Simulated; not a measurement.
A computed series for Na2Te: pressure series

The parent structure is Na₂Te in the anti-fluorite structure (space group Fm-3m, No. 225; a = 7.246 Å).

Cell and atoms are relaxed at each pressure.

Level of theory: PBEsol (PAW, no spin-orbit coupling).

```
P (GPa)  V (Å³/atom)
-------  -----------
-2.00         36.140
-1.00         33.534
0.30          31.258
0.70          30.701
1.51          29.715
3.00          28.249
5.01          26.725
7.50          25.270
10.00         24.121
```

**Question.** Fit a third-order Birch–Murnaghan equation of state.

**Answer.** Least squares on P(V) = (3B₀/2)[(V₀/V)^(7/3) − (V₀/V)^(5/3)]·[1 + (3/4)(B₀′ − 4)((V₀/V)^(2/3) − 1)] gives V₀ = 31.72 Å³/atom, B₀ = 20 GPa and B₀′ = 4.3.

Between the base and pressure 1.5 GPa the gap moves from 2.02 eV to 2.19 eV, a mean slope of 120 meV/GPa.

With Te present, leaving out spin-orbit coupling can change the band edges. Load acts through the strain it causes; cell and atoms are relaxed under it. Whether these cells are dynamically stable was not tested. No other phases were tried under pressure.
